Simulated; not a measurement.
Input:

```
CELL_PARAMETERS angstrom
      2.68650     0.00000     0.00000
     -1.34325     2.32658     0.00000
      0.00000     0.00000     4.60114
ATOMIC_POSITIONS crystal
  Si 0.00000 0.00000 0.00000
  O  0.33333 0.66667 0.19900
  O  0.66667 0.33333 0.80100
```

No spin polarisation.

All numbers come from PBE-D3(BJ) (PAW; 420 eV plane waves; without spin-orbit coupling). Γ-centred 14×14×7 mesh, Fermi–Dirac width 0.05 eV.

Problem. Estimate the electron mass.

Solution. 0.77 mₑ along c, 0.37 mₑ across (at Γ).

Problem. Predict the band gap.

Solution. 6.15 eV.

Problem. What is the computed gap character?

Solution. Indirect, K–Γ (67 % along) → Γ.

Problem. What width of the top valence band does the calculation give?

Solution. 1.24 eV.

Effective masses come from finite differences of ±0.01 Å⁻¹. Whether these cells are dynamically stable was not tested. The cell was made from PbO2 by this change: Pb → Si; the result is a hypothetical phase, not in the database extracts checked. On relaxing, the c axis of SiO2 lengthened markedly, but the cell kept the parent's space group (P-3m1) and silicon its six oxygen neighbours.
